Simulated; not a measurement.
# CsCl, point defects

Consider a 14-atom supercell of CsCl in the CsCl type structure (space group Pm-3m, No. 221) at its relaxed geometry.

```
CELL_PARAMETERS angstrom
      8.41053    -4.20527     0.00000
      0.00000     8.41053    -4.20527
     -4.20527     0.00000     8.41053
ATOMIC_POSITIONS crystal
  Cs 0.00000 0.00000 0.00000
  Cs 0.28571 0.14286 0.57143
  Cs 0.14286 0.57143 0.28571
  Cs 0.42857 0.71429 0.85714
  Cs 0.57143 0.28571 0.14286
  Cs 0.85714 0.42857 0.71429
  Cs 0.71429 0.85714 0.42857
  Cl 0.50000 0.50000 0.50000
  Cl 0.78571 0.64286 0.07143
  Cl 0.64286 0.07143 0.78571
  Cl 0.92857 0.21429 0.35714
  Cl 0.07143 0.78571 0.64286
  Cl 0.35714 0.92857 0.21429
  Cl 0.21429 0.35714 0.92857
```

One neutral defect a cell, atoms relaxed at fixed cell.

Level of theory: PBE, PAW, 420 eV (scalar-relativistic without spin-orbit coupling).

Candidates:
(a) Cs interstitial (started 2.35 Å from the nearest host atom)
(b) Cl on a Cs site (antisite)
(c) Li interstitial (started 2.24 Å from the nearest host atom)
(d) I on a Cl site

Problem. Order them by largest displacement of a host atom from its site in the perfect cell, highest first.

Solution. (b) Cl on a Cs site (antisite) (2.07 Å), (a) Cs interstitial (started 2.35 Å from the nearest host atom) (1.38 Å), (c) Li interstitial (started 2.24 Å from the nearest host atom) (1.26 Å), (d) I on a Cl site (0.12 Å)

In so small a cell the defect repeats every few ångströms: this is an ordered compound, not a dilute defect. I on a Cl site swaps one closed-shell halide ion for another, so it carries no moment.
